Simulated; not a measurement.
Start from PbS (space group Cmcm, No. 63; a = 4.1293 Å, b = 11.7356 Å, c = 4.2605 Å; a cell from a computed database, its experimental status unchecked). Axes: x, y, z lie along a, b, c of the conventional cell.

Method: r2SCAN+rVV10/PAW, no spin-orbit coupling, earlier PAW set.

Now apply this change: a pure shear with ε_xz = ε_zx = 0.0169; the atoms relax in the strained cell.

Question: Predict the stress tensor and what it implies for the stiffness.

Answer: Stress of the strained cell less that of the base (GPa, compression positive):
```
   0.19    0.00   -2.12
   0.00    0.01    0.00
  -2.12    0.00    0.21
```

Then −Δσ/γ with γ = 2ε = 0.0338 gives secant stiffness values (nonlinear terms included at this strain): C55 ≈ 63 GPa.

As a check, the harmonic strain energy −½ V₀ Δσ:ε is 5.8 meV/atom; the computed energy rise is 5.8 meV/atom.

Whether these cells are dynamically stable was not tested. This is not the structure that PbS has at room temperature and ambient pressure.
